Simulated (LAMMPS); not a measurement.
Melts of Fe (bcc) cooled to 300 K at several rates.

All values are model results, not measurements: classical MD, pair style meam, file MoCoNiVFeAlCr_2nn.meam; code LAMMPS.

| cooling rate (K/s) | energy above the crystal | state | density | coordination number | rough cost |
|---|---|---|---|---|---|
| 3e+12 | 0.058 eV/atom | disordered, probably with partial Frank–Kasper-like order (more atoms with 12 and 14 neighbours), so not a plain glass | 7.65 g/cm³ (one sample) | 13.3 (counted to 3.42 Å) | 2.2 core-hours |
| 1e+13 | 0.087 eV/atom | glass | 7.62 g/cm³ (one sample) | 13.1 (counted to 3.34 Å) | 20 core-minutes |
| 1e+14 | 0.098 eV/atom | glass | 7.60 g/cm³ (one sample) | 13.3 (counted to 3.42 Å) | 14 core-minutes |

Costs are rough and include melting and analysis. The slowest cooling clearly costs the most, but the ratios don't give the exact growth of cost with slower cooling. Energies compare structures relaxed at 0 K with the relaxed bcc crystal; densities are at 300 K.
